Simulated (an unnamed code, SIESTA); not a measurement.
One structure in several programs: BaGaSnH (P3m1, 4 atoms in the cell)

Relaxation of cell and atoms.

```xyz
4
Lattice="4.6093 0.0000 0.0000 -2.3047 3.9918 0.0000 0.0000 0.0000 5.3981" Properties=species:S:1:pos:R:3 pbc="T T T"
Ba     0.0000     2.6612     5.3973
Ga     0.0000     0.0000     2.2310
Sn     2.3047     1.3306     2.9190
H      0.0000     0.0000     0.4848
```

Shared settings, as the unnamed code writes them: kpoints.mp_grid.grid = 7 7 5; scf.occupations.method = gaussian; scf.occupations.width = 0.1 eV. Potentials and cutoffs stand in the table.

| code | model | final volume (Å³/atom) | gap on the mesh (eV) | cutoff |
|---|---|---|---|---|
| unnamed code | PBEsol, PAW files made with PBE | 23.16 | 0.636 | default |
| SIESTA | GGA PBEsol, numerical atomic orbitals DZP, PseudoDojo PBEsol standard norm-conserving potentials (rewritten from UPF to PSML) | 24.72 | 0.429 | grid 400 Ry |

Gaps are read on the mesh.

The spread over the programs that give each value: final volume within 1.56 Å³/atom; gap on the mesh within 0.207 eV.

SIESTA uses small atom-centred bases, whose incompleteness enters pressures, forces and empty levels differently from a plane-wave cutoff. The programs treat the finite-basis stress differently while the cell relaxes: the unnamed code adds an estimate of it.

The starting cell comes from a database of computed structures (which also holds hypothetical and non-ambient phases and stackings), without a prior relaxation at this level.

Keys are those of the unnamed code.
